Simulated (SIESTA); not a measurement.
## Short convergence ladders for GaSb (R3m, 2 atoms in the cell)

```
GaSb
1.0
    0.00000     3.06525     3.06525
    3.06525     0.00000     3.06525
    3.06525     3.06525     0.00000
Ga Sb
1 1
Direct
  0.00471   0.00471   0.00471
  0.25000   0.25000   0.25000
```

Base method: GGA PBEsol, numerical atomic orbitals TZP, PseudoDojo PBEsol standard norm-conserving potentials (rewritten from UPF to PSML) in SIESTA.

Base settings: XC.functional = GGA; XC.authors = PBEsol; potentials = PseudoDojo PBEsol standard; PAO.BasisSize = TZP; PAO.EnergyShift = 0.01 Ry; MeshCutoff = 300 Ry; kgrid.MonkhorstPack = 6 6 6; OccupationFunction = FD; ElectronicTemperature = 0.02 eV; MaxSCFIterations = 150.

Core times come from one kind of shared machine, to one figure; runs under 30 s give none. They scatter too much to rank neighbouring steps: where a coarser mesh shows a longer time than a finer one, that is no sign that coarser meshes cost more.

**The k-point mesh**

The second cell is the first with its lattice scaled by 0.98.

Only quantities that move along the ladder and can be compared are tabulated.

```tsv
kgrid.MonkhorstPack	free energy less the last step's (meV/atom)	energy of the compressed cell less the first (meV/atom)	pressure (GPa)	largest difference of a force vector from the last step's (eV/Å)	core time / last (rough)
2 2 2	1228.59	95.34	9.51	0.422	0.7
4 4 4	98.83	21.13	0.77	0.041	–
6 6 6	15.93	16.82	0.19	0.010	0.6
7 7 7	7.24	16.52	0.13	0.006	0.5
9 9 9	1.66	16.43	0.10	0.002	0.6
11 11 11	0.27	16.46	0.09	0.000	1
12 12 12	0.00	16.47	0.09	0.000	1
```

Coarsest kgrid.MonkhorstPack that holds the pressure within 0.2 GPa of the last step, with all finer ones: 6 6 6; the step before is off by 0.68 GPa.

Coarsest kgrid.MonkhorstPack that holds the forces within 0.005 eV/Å of the last step, with all finer ones: 9 9 9; the step before is off by 0.006 eV/Å.

Coarsest kgrid.MonkhorstPack that holds the energy of the compressed cell less the first within 0.2 meV/atom of the last step, with all finer ones: 7 7 7; the step before is off by 0.35 meV/atom.

The energy difference between the two cells stays within 1 meV/atom of the last step's from 6 6 6 on, the total only from 11 11 11 on: much of the error is common to both cells and cancels.

**The k-point mesh at a smearing width of 0.05 eV**

In this ladder: ElectronicTemperature = 0.05 eV.

Only quantities that move along the ladder and can be compared are tabulated.

| kgrid.MonkhorstPack | free energy less the last step's (meV/atom) | pressure (GPa) | largest difference of a force vector from the last step's (eV/Å) | core time / last (rough) |
|---|---|---|---|---|
| 3 3 3 | 307.50 | 2.24 | 0.102 | 0.3 |
| 4 4 4 | 98.51 | 0.76 | 0.043 | – |
| 5 5 5 | 37.44 | 0.34 | 0.020 | 0.2 |
| 6 6 6 | 16.11 | 0.19 | 0.011 | 0.2 |
| 7 7 7 | 7.50 | 0.13 | 0.006 | 0.2 |
| 10 10 10 | 1.09 | 0.09 | 0.002 | 0.6 |
| 12 12 12 | 0.35 | 0.09 | 0.001 | 0.4 |
| 18 18 18 | 0.00 | 0.09 | 0.000 | 1 |

Coarsest kgrid.MonkhorstPack that holds the pressure within 1 GPa of the last step, with all finer ones: 4 4 4; the step before is off by 2.2 GPa.

Coarsest kgrid.MonkhorstPack that holds the free energy within 1 meV/atom of the last step, with all finer ones: 12 12 12, at about 0.4 of the last step's time; the step before is off by 1.1 meV/atom.

Coarsest kgrid.MonkhorstPack that holds the forces within 0.005 eV/Å of the last step, with all finer ones: 10 10 10; the step before is off by 0.006 eV/Å.

**The width of Gaussian smearing**

In this ladder: kgrid.MonkhorstPack = 10 10 10; OccupationFunction = MP; OccupationMPOrder = 0.

Narrow widths need finer meshes than wide ones, so the last steps can hold mesh noise.

Only quantities that move along the ladder and can be compared are tabulated; pressure and forces are left out.

```tsv
ElectronicTemperature	free energy less the last step's (meV/atom)	core time / last (rough)
1 eV	-23.24	0.9
0.5 eV	-2.44	1.0
0.3 eV	-0.57	1.0
0.2 eV	-0.15	0.9
0.1 eV	0.00	1
```

Widest ElectronicTemperature that holds the free energy within 0.5 meV/atom of the last step, with all finer ones: 0.2 eV; the step before is off by 0.57 meV/atom.

On the base run: the starting cell has typed, rounded lattice constants, without a prior relaxation at this level. Its lattice was rescaled by up to half a per cent. One atom was moved a little off its site on purpose. Values carry the incompleteness of an atom-centred basis. The run gives no clean gap (levels at the Fermi energy touch, overlap or are partly filled at this smearing), which alone does not show that the compound is a metal.

Left out of this page: 2 runs of the series outside the window shown, repeating another row's setting, or not comparable.
